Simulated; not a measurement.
SrO under load (space group R-3m), r2SCAN, rigid bands. Condition of this run: biaxial stress in (111) of 3.6 GPa (compression positive) (the target of the relaxation). Band gap 3.75 eV, N_c = 3.29e19 cm⁻³ and N_v = 1.99e20 cm⁻³ at 300 K, conductivity masses of 0.508 mₑ (electrons) and 1.50 mₑ (holes). Take k_BT = 0.02585 eV.

Task: Find the intrinsic carrier density and the intrinsic Fermi level.

Result: n_i = √(N_c N_v) exp(−E_g/2k_BT) = 8.09e19 × exp(−72.53) = 2.6e-12 cm⁻³. The level lies (k_BT/2) ln(N_v/N_c) = 23 meV from mid-gap (positive towards the conduction band). Each 0.1 eV added to the gap lowers n_i by a factor of 6.9.

Task: What thermal injection velocity √(2k_BT/πm) limits a ballistic channel?

Result: 7.55e6 cm/s for electrons and 4.39e6 cm/s for holes, a ratio of √(m_h/m_e) = 1.72, for dilute carriers.

Task: A film of it is 3 nm thick. Estimate the confinement energies in an infinite well.

Result: ħ²π²/(2m t²) = 0.376 eV·nm²/(m/mₑ × t²) gives 82.2 meV for electrons and 27.9 meV for holes, so the gap would widen to about 3.86 eV. Finite barriers and nonparabolic bands lower this, and with several valleys or bands the heaviest mass along the normal sets the lowest level, not this average.

Rigid bands with the computed gap; masses take one relaxation time for all states. Spin-orbit coupling is left out; where it splits the top of the valence band, N_v and the p-type Seebeck coefficient come out somewhat high without it. Geometry: cell and atoms relaxed with PBEsol.
